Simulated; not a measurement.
Cell and atoms of amorphous Hf₁₈O₃₈Ge:

```yaml
crystal:
  lattice:
    - [9.36489, -0.11039, -0.23984]
    - [-0.11039, 8.95861, 0.05797]
    - [-0.23984, 0.05797, 8.83436]
  atoms:
    - { symbol: Hf, position: [0.85194, 0.70617, 0.66284] }
    - { symbol: Hf, position: [0.37728, 0.28360, 0.98960] }
    - { symbol: Hf, position: [0.20754, 0.89609, 0.86682] }
    - { symbol: Hf, position: [0.94791, 0.83510, 0.07821] }
    - { symbol: Hf, position: [0.53194, 0.77596, 0.08493] }
    - { symbol: Hf, position: [0.83461, 0.48551, 0.98313] }
    - { symbol: Hf, position: [0.87607, 0.08505, 0.42491] }
    - { symbol: Hf, position: [0.54608, 0.21899, 0.36306] }
    - { symbol: Hf, position: [0.18867, 0.53871, 0.11957] }
    - { symbol: Hf, position: [0.21998, 0.32331, 0.44177] }
    - { symbol: Hf, position: [0.69930, 0.24806, 0.71202] }
    - { symbol: Hf, position: [0.87212, 0.46181, 0.35796] }
    - { symbol: Hf, position: [0.50953, 0.92471, 0.68450] }
    - { symbol: Hf, position: [0.73340, 0.11454, 0.07596] }
    - { symbol: Hf, position: [0.04653, 0.22214, 0.82246] }
    - { symbol: Hf, position: [0.17413, 0.70550, 0.53990] }
    - { symbol: Hf, position: [0.50693, 0.56017, 0.80511] }
    - { symbol: Hf, position: [0.50868, 0.62048, 0.43645] }
    - { symbol: O, position: [0.54092, 0.21760, 0.12312] }
    - { symbol: O, position: [0.16960, 0.30357, 0.65554] }
    - { symbol: O, position: [0.18559, 0.53749, 0.36335] }
    - { symbol: O, position: [0.29590, 0.92262, 0.65965] }
    - { symbol: O, position: [0.62921, 0.05445, 0.85206] }
    - { symbol: O, position: [0.62636, 0.58952, 0.00278] }
    - { symbol: O, position: [0.61882, 0.72905, 0.66386] }
    - { symbol: O, position: [0.46146, 0.85149, 0.44161] }
    - { symbol: O, position: [0.15813, 0.85641, 0.36402] }
    - { symbol: O, position: [0.26588, 0.33310, 0.17315] }
    - { symbol: O, position: [0.87056, 0.70682, 0.89710] }
    - { symbol: O, position: [0.45138, 0.39991, 0.44541] }
    - { symbol: O, position: [0.43289, 0.79434, 0.88049] }
    - { symbol: O, position: [0.07853, 0.76427, 0.72653] }
    - { symbol: O, position: [0.01345, 0.27442, 0.38197] }
    - { symbol: O, position: [0.90007, 0.16393, 0.65771] }
    - { symbol: O, position: [0.24741, 0.12901, 0.89506] }
    - { symbol: O, position: [0.38710, 0.94172, 0.13966] }
    - { symbol: O, position: [0.78751, 0.35306, 0.16969] }
    - { symbol: O, position: [0.83056, 0.25334, 0.91451] }
    - { symbol: O, position: [0.33854, 0.50654, 0.94689] }
    - { symbol: O, position: [0.33205, 0.12979, 0.38363] }
    - { symbol: O, position: [0.94763, 0.60373, 0.17394] }
    - { symbol: O, position: [0.01432, 0.99157, 0.91609] }
    - { symbol: O, position: [0.92828, 0.03281, 0.19905] }
    - { symbol: O, position: [0.35938, 0.61075, 0.61916] }
    - { symbol: O, position: [0.68895, 0.06515, 0.30740] }
    - { symbol: O, position: [0.72318, 0.87722, 0.08400] }
    - { symbol: O, position: [0.15647, 0.75670, 0.04271] }
    - { symbol: O, position: [0.97891, 0.58094, 0.53684] }
    - { symbol: O, position: [0.73950, 0.30320, 0.47087] }
    - { symbol: O, position: [0.74386, 0.48217, 0.74797] }
    - { symbol: O, position: [0.51054, 0.33453, 0.80916] }
    - { symbol: O, position: [0.05072, 0.42192, 0.95563] }
    - { symbol: O, position: [0.86462, 0.88914, 0.53252] }
    - { symbol: O, position: [0.56455, 0.11418, 0.57338] }
    - { symbol: O, position: [0.42386, 0.63977, 0.22530] }
    - { symbol: O, position: [0.71330, 0.60486, 0.40196] }
    - { symbol: Ge, position: [0.32376, 0.94025, 0.32341] }
```

Methods: PBE, scalar-relativistic without spin-orbit coupling; r2SCAN, scalar-relativistic without spin-orbit coupling; HSE06, scalar-relativistic without spin-orbit coupling. Neutral PBE cell, which sets geometry, pressure and energy: sampling: a 2×2×2 Γ-centred mesh; Fermi-Dirac width 0.02 eV; no spin polarisation. Exact exchange is cut at the faces of this 9 Å cell, which leaves hybrid gaps a finite-size error.

It comes from a melt-quench run on a machine-learned potential (CHGNet), relaxed afterwards by DFT. O atoms were pushed apart under 1.9 Å during the dynamics, to hinder bonds among them. The hot cell started wider than the set density and was brought back towards it in steps. It is the lowest in DFT energy of 2 quenches. It is a model cell: composition and starting density were chosen by hand, and all elements were melted together. No dispersion term was used. Its density started from a set value of 8.72 and ended at 8.73 g/cm³. The quench (nominally 380 K/ps over its main leg) was far faster than any real one, so the model tends to hold more defects than a real film. A cell of this size samples the disorder only roughly. Volume and shape were free in the relaxation.

Q: Give the pressure and the spacing of the highest filled and lowest empty levels.

A: 
Pressure on a 2×2×2 Γ-centred mesh: 0.02 GPa
Largest force and stress component on that mesh (the relaxation ran on the zone centre alone): 0.10 eV/Å and 0.1 GPa
Level gap on a 2×2×2 Γ-centred mesh (PBE): 3.88 eV
Level gap at the zone centre (PBE): 3.92 eV
Level gap at the zone centre (r2SCAN): 4.39 eV
Level gap at the zone centre (HSE06): 5.49 eV
Distance between the nearest levels spread over more than a fifth of the atoms or a third of the atoms of their main element (six at least) (PBE, zone centre): 4.02 eV

Q: At PBE and the zone centre, how localised are the states just below and above the Fermi level (participation number: the atoms over which a state spreads)?

A: The highest filled state is spread over 8.8 atoms' worth, largest on O43, with weights by element (charge in smoothed Voronoi cells) O 0.95, Hf 0.05, Ge 0.00. The lowest empty state is spread over 16.3 atoms' worth, largest on Hf17, with weights by element (charge in smoothed Voronoi cells) Hf 0.55, O 0.43, Ge 0.01.

At PBE the levels at the filled edge of the gap are localised (band-tail or defect states).

Bonds are counted up to Hf-Hf 3.34 Å, Hf-O 2.60 Å, Hf-Ge 2.99 Å, O-O 1.58 Å, O-Ge 2.23 Å, Ge-Ge 2.81 Å. Two cations that share two anions don't count as bonded, nor two that share one unless they lie closer than Hf-Hf 3.25 Å, Hf-Ge 2.91 Å, Ge-Ge 2.57 Å.

Added carriers, by the program with PBE, scalar-relativistic without spin-orbit coupling on the zone centre alone. Charged cells keep the cell fixed and stand in a uniform background, with no image correction, at a width of 0.01 eV; where the count is odd the moment is locked at 1 μB, unless the neutral cell bore moments. Each starts from the undistorted neutral geometry alone. PBE's self-interaction favours spread-out carriers, so it can miss traps that a hybrid finds.

Q: What happens at PBE when the cell takes an extra electron and the atoms relax?

A: Relaxation lowers the charged cell by 0.36 eV. The largest moves are O21 0.18 Å, O30 0.13 Å, O50 0.13 Å, Hf18 0.13 Å. The level that holds the added charge spreads over 8.2 atoms' worth, most on Hf17 (weight 0.26): a partly localised carrier. Bonds broken: Hf16-O22. Made neutral again at that geometry, the cell lies +0.58 eV from the neutral start.

Q: What happens at PBE when the cell takes a hole and the atoms relax?

A: Relaxation lowers the charged cell by 0.18 eV. The largest moves are O20 0.22 Å, Hf10 0.22 Å, O35 0.12 Å, Hf15 0.11 Å. The level that was emptied spreads over 3.1 atoms' worth, most on O20 (weight 0.52): a localised (trapped) carrier, which neighbours of that atom can share. No bond crosses its cut-off with a change of over 0.15 Å (metal-metal contacts aside). Made neutral again at that geometry, the cell lies +0.76 eV from the neutral start.
